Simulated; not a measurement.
**Cohesive energy of SnBi2Te4 (R-3m, No. 166, 7 atoms in the cell; start mp-38605) at several levels of theory**

No measured value is used here.

```csv
level (code),value (eV/atom),cell (Å³/atom)
LDA,3.67,32.01
PBE,___,35.59
PBEsol,3.19,32.90
PBE-D3(BJ),3.23,33.02
```

**Question.** Some entries are withheld; supply them.

**Answer.** 
- PBE, value (eV/atom): 2.81

Free atoms are spin-polarised, in the lowest state found; at levels without +SOC their spin–orbit coupling is left out.  Density-functional levels without +SOC have no spin–orbit coupling, which shifts binding energies of heavy elements. LDA, PBE, PBEsol, PBE-D3(BJ): the relaxation could not lower the start's symmetry, so the cell can be a saddle point above a distorted one. Each level is taken at its own relaxed cell. PBE-D3(BJ): the run warned that an interatomic distance lies near a switch of the dispersion term, which can move the cell. The program's density-functional and Hartree–Fock values are scalar-relativistic unless marked +SOC, with PAW data made under PBE.

A start named mp-… is a Materials Project structure, which need not be a measured phase.
